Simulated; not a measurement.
Consider GaN in the wurtzite structure (space group P6_3mc, No. 186).

Space group P6₃mc (No. 186); a = b = 3.183 Å, c = 5.186 Å, α = β = 90.00°, γ = 120.00°

```tsv
atom	site	symmetry	x	y	z
Ga	2b	3m.	0.6667	0.3333	0.0009
N	2b	3m.	0.3333	0.6667	0.1243
```

Levels (PAW, earlier PAW set): PBEsol (420 eV, scalar-relativistic without spin-orbit coupling); r2SCAN (500 eV, spin-orbit coupling left out).

Its gap is 1.88 eV with PBEsol and 2.35 eV with r2SCAN.

Modification: a negative pressure, −2 GPa.

With PBEsol the gap becomes 1.81 eV.

Question: If the r2SCAN correction stayed the same, what would the r2SCAN gap be, and what does the r2SCAN run give?

Answer: A rigid correction of +0.47 eV gives 2.28 eV. The r2SCAN run gives 2.27 eV, so the two effects roughly add.

Single points use the geometry relaxed with PBEsol. Load acts through the strain it causes; cell and atoms are relaxed under it. No phonon test of stability was made.
